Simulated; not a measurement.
Input for SrHfO3/LaScO3 cubic perovskite (001) superlattice Hf4La3Sc4Sr5O24 on SrHfO3, with like interfaces (SrHfO3 and LaScO3 held in this type, which need not be the stable form; untilted and non-polar, as the cell's symmetry holds it, where a distortion can lie lower):

Input:
```yaml
crystal:
  lattice:
    - [4.150377411, 0.0, 0.0]
    - [0.0, 4.150377411, 0.0]
    - [0.0, 0.0, 32.845124424]
  atoms:
    - { symbol: Sr, position: [0.0, 0.0, 0.0] }
    - { symbol: O, position: [0.5, 0.5, 0.0] }
    - { symbol: Hf, position: [0.5, 0.5, 0.063181] }
    - { symbol: O, position: [0.5, 0.0, 0.063181] }
    - { symbol: O, position: [0.0, 0.5, 0.063181] }
    - { symbol: Sr, position: [0.0, 0.0, 0.1263621] }
    - { symbol: O, position: [0.5, 0.5, 0.1263621] }
    - { symbol: Hf, position: [0.5, 0.5, 0.1895431] }
    - { symbol: O, position: [0.5, 0.0, 0.1895431] }
    - { symbol: O, position: [0.0, 0.5, 0.1895431] }
    - { symbol: Sr, position: [0.0, 0.0, 0.2527241] }
    - { symbol: O, position: [0.5, 0.5, 0.2527241] }
    - { symbol: Hf, position: [0.5, 0.5, 0.3159051] }
    - { symbol: O, position: [0.5, 0.0, 0.3159051] }
    - { symbol: O, position: [0.0, 0.5, 0.3159051] }
    - { symbol: Sr, position: [0.0, 0.0, 0.3790862] }
    - { symbol: O, position: [0.5, 0.5, 0.3790862] }
    - { symbol: Hf, position: [0.5, 0.5, 0.4422672] }
    - { symbol: O, position: [0.5, 0.0, 0.4422672] }
    - { symbol: O, position: [0.0, 0.5, 0.4422672] }
    - { symbol: Sr, position: [0.0, 0.0, 0.5054482] }
    - { symbol: O, position: [0.5, 0.5, 0.5054482] }
    - { symbol: Sc, position: [0.5, 0.5, 0.5678509] }
    - { symbol: O, position: [0.5, 0.0, 0.5678509] }
    - { symbol: O, position: [0.0, 0.5, 0.5678509] }
    - { symbol: La, position: [0.0, 0.0, 0.6294753] }
    - { symbol: O, position: [0.5, 0.5, 0.6294753] }
    - { symbol: Sc, position: [0.5, 0.5, 0.6910997] }
    - { symbol: O, position: [0.5, 0.0, 0.6910997] }
    - { symbol: O, position: [0.0, 0.5, 0.6910997] }
    - { symbol: La, position: [0.0, 0.0, 0.7527241] }
    - { symbol: O, position: [0.5, 0.5, 0.7527241] }
    - { symbol: Sc, position: [0.5, 0.5, 0.8143485] }
    - { symbol: O, position: [0.5, 0.0, 0.8143485] }
    - { symbol: O, position: [0.0, 0.5, 0.8143485] }
    - { symbol: La, position: [0.0, 0.0, 0.8759729] }
    - { symbol: O, position: [0.5, 0.5, 0.8759729] }
    - { symbol: Sc, position: [0.5, 0.5, 0.9375973] }
    - { symbol: O, position: [0.5, 0.0, 0.9375973] }
    - { symbol: O, position: [0.0, 0.5, 0.9375973] }
basis:
  ecutwfc: 420
  ecutrho_ratio: 4
  xc_grid: 2
kpoints:
  mp_grid: { grid: [9, 9, 1] }
hamiltonian:
  xc: pbe
  dispersion: none
  pseudopotentials: { kind: paw }
scf:
  n_extra_bands: 48
  occupations: { method: fermi_dirac, width: 0.05 }
output:
  forces: true
  stress: true
  eigenstates:
    kpoints:
      - [0, 0, 0]
      - [0, 0, 0.5]
      - [0.5, 0.5, 0]
      - [0.5, 0, 0]
      - [0, 0.5, 0]
    e_range: [-4.0, 6.0]
    localisation: true
relax:
  f_tol: 0.02
  max_steps: 60
  cell: { fix: [a, b, angles], stress_tol: 0.08 }
```

The numbers are results of PBE (plane waves to 420 eV, PAW), not measurements. Spin–orbit coupling is left out. With SrO at both interfaces the cell is one electron short of filled oxygen bands, so it is a hole-doped metal; it was run without spin polarisation, and magnetic or localised holes were not tried. Its k-point mesh 9×9×1, Fermi–Dirac width 0.05 eV.

Task: What does the end of the output print (band table and long remarks left out, numbers rounded to eight decimals)?

Result: 
```
SCF converged after 16 iterations
Free energy (F): -121589.214410 eV
Harris-Foulkes:  -121589.214410 eV  (|F-HF|=7.28e-10)
Internal energy: -121589.147092 eV  (E = F + TS)
E sigma→0 (E₀):  -121589.180751 eV
Entropy (-TS):   -0.067318 eV (-1.683 meV/atom)
Fermi energy:    10.191696 eV
--- Per-component energies (eV) ---
  E_band       = -1267.938320
  E_kinetic    = 8735.796141
  E_local      = -63562.044287  (includes V_loc(G=0)·N_el)
  E_nonlocal   = -2207.930409
  E_hartree    = 28448.880494
  E_xc         = -4689.843083
  E_vxc        = -5115.702747  (∫ρ·V_xc dr)
  E_paw        = -65044.354352  (= ΣΔE_a)
  E_vpaw       = 3984.126400  (= ΣTr[D̂ρ^β])
  E_aug_tail   = 0.059244  (compensation charges beyond the density's cutoff)
  E_ewald      = -23269.710839
  E_smearing   = -0.067318  (= −TS)
  E_closure    = 0.000000  (closes the sum)
  Σ components = -121589.214410   (vs F -121589.214410, Δ=0.00e0)
--- Forces (eV/Å), atoms counted from 1 ---
  atom   1  Sr     0.00000000     0.00000000     0.00318522
  atom   2  O     0.00000000     0.00000000     0.00662896
  atom   3  Hf     0.00000000     0.00000000    -0.01895981
  atom   4  O      0.00000000     0.00000000     0.00135415
  atom   5  O      0.00000000     0.00000000     0.00135415
  atom   6  Sr     0.00000000     0.00000000     0.00095670
  atom   7  O      0.00000000     0.00000000     0.00561061
  atom   8  Hf     0.00000000     0.00000000    -0.00538035
  atom   9  O      0.00000000     0.00000000     0.00026300
  atom  10  O      0.00000000     0.00000000     0.00026300
  atom  11  Sr    0.00000000     0.00000000     0.00000000
  atom  12  O      0.00000000     0.00000000     0.00000000
  atom  13  Hf     0.00000000     0.00000000     0.00538035
  atom  14  O      0.00000000     0.00000000    -0.00026300
  atom  15  O      0.00000000     0.00000000    -0.00026300
  atom  16  Sr     0.00000000     0.00000000    -0.00095670
  atom  17  O      0.00000000     0.00000000    -0.00561061
  atom  18  Hf     0.00000000     0.00000000     0.01895981
  atom  19  O      0.00000000     0.00000000    -0.00135415
  atom  20  O      0.00000000     0.00000000    -0.00135415
  atom  21  Sr     0.00000000     0.00000000    -0.00318522
  atom  22  O     0.00000000     0.00000000    -0.00662896
  atom  23  Sc     0.00000000     0.00000000    -0.00455986
  atom  24  O     0.00000000     0.00000000     0.00110334
  atom  25  O      0.00000000     0.00000000     0.00110334
  atom  26  La     0.00000000     0.00000000     0.00000173
  atom  27  O      0.00000000     0.00000000    -0.00121874
  atom  28  Sc     0.00000000     0.00000000    -0.00007213
  atom  29  O      0.00000000     0.00000000     0.00026072
  atom  30  O      0.00000000     0.00000000     0.00026072
  atom  31  La     0.00000000     0.00000000     0.00000000
  atom  32  O      0.00000000     0.00000000     0.00000000
  atom  33  Sc     0.00000000     0.00000000     0.00007213
  atom  34  O      0.00000000     0.00000000    -0.00026072
  atom  35  O      0.00000000     0.00000000    -0.00026072
  atom  36  La     0.00000000     0.00000000    -0.00000173
  atom  37  O      0.00000000     0.00000000     0.00121874
  atom  38  Sc     0.00000000     0.00000000     0.00455986
  atom  39  O     0.00000000     0.00000000    -0.00110334
  atom  40  O      0.00000000     0.00000000    -0.00110334
  max |Σ_I F_I| component: 1.13e-17 eV/Å
--- Stress (GPa, compression-positive) ---
       -2.478016       0.000000       0.000000
        0.000000      -2.478016       0.000000
        0.000000       0.000000       0.026470
  P = ⅓ Tr σ = -1.6432 GPa (-16.432 kbar)
--- Relaxed structure (12 steps of the walk, 10 accepted, 1 SCFs on fresh bases) ---
  F+E_penalty+E_count = -121589.21440984 eV   max|allowed force component| = 1.896e-2 eV/Å   (the final SCF, on the basis selected at the relaxed cell)
  cell:  # Å, volume = 568.0454 Å³
    - [4.15037741, 0.0, 0.0]
    - [0.0, 4.15037741, 0.0]
    - [0.0, 0.0, 32.97675063]
  atoms:
    - { symbol: Sr, position: [0.0, 0.0, 0.00302750] }
    - { symbol: O, position: [0.5, 0.5, 0.00102978] }
    - { symbol: Hf, position: [0.5, 0.5, 0.06354983] }
    - { symbol: O, position: [0.5, 0.0, 0.06381929] }
    - { symbol: O, position: [0.0, 0.5, 0.06381929] }
    - { symbol: Sr, position: [0.0, 0.0, 0.12730696] }
    - { symbol: O, position: [0.5, 0.5, 0.12688290] }
    - { symbol: Hf, position: [0.5, 0.5, 0.18974980] }
    - { symbol: O, position: [0.5, 0.0, 0.18979589] }
    - { symbol: O, position: [0.0, 0.5, 0.18979589] }
    - { symbol: Sr, position: [0.0, 0.0, 0.25272410] }
    - { symbol: O, position: [0.5, 0.5, 0.25272410] }
    - { symbol: Hf, position: [0.5, 0.5, 0.31569841] }
    - { symbol: O, position: [0.5, 0.0, 0.31565232] }
    - { symbol: O, position: [0.0, 0.5, 0.31565232] }
    - { symbol: Sr, position: [0.0, 0.0, 0.37814125] }
    - { symbol: O, position: [0.5, 0.5, 0.37856531] }
    - { symbol: Hf, position: [0.5, 0.5, 0.44189838] }
    - { symbol: O, position: [0.5, 0.0, 0.44162892] }
    - { symbol: O, position: [0.0, 0.5, 0.44162892] }
    - { symbol: Sr, position: [0.0, 0.0, 0.50242071] }
    - { symbol: O, position: [0.5, 0.5, 0.50441843] }
    - { symbol: Sc, position: [0.5, 0.5, 0.56718206] }
    - { symbol: O, position: [0.5, 0.0, 0.57366491] }
    - { symbol: O, position: [0.0, 0.5, 0.57366491] }
    - { symbol: La, position: [0.0, 0.0, 0.62179420] }
    - { symbol: O, position: [0.5, 0.5, 0.63007594] }
    - { symbol: Sc, position: [0.5, 0.5, 0.69123035] }
    - { symbol: O, position: [0.5, 0.0, 0.69630455] }
    - { symbol: O, position: [0.0, 0.5, 0.69630455] }
    - { symbol: La, position: [0.0, 0.0, 0.75272410] }
    - { symbol: O, position: [0.5, 0.5, 0.75272410] }
    - { symbol: Sc, position: [0.5, 0.5, 0.81421786] }
    - { symbol: O, position: [0.5, 0.0, 0.80914366] }
    - { symbol: O, position: [0.0, 0.5, 0.80914366] }
    - { symbol: La, position: [0.0, 0.0, 0.88365401] }
    - { symbol: O, position: [0.5, 0.5, 0.87537227] }
    - { symbol: Sc, position: [0.5, 0.5, 0.93826615] }
    - { symbol: O, position: [0.5, 0.0, 0.93178330] }
    - { symbol: O, position: [0.0, 0.5, 0.93178330] }
```

Cost: very roughly 80 core-minutes.
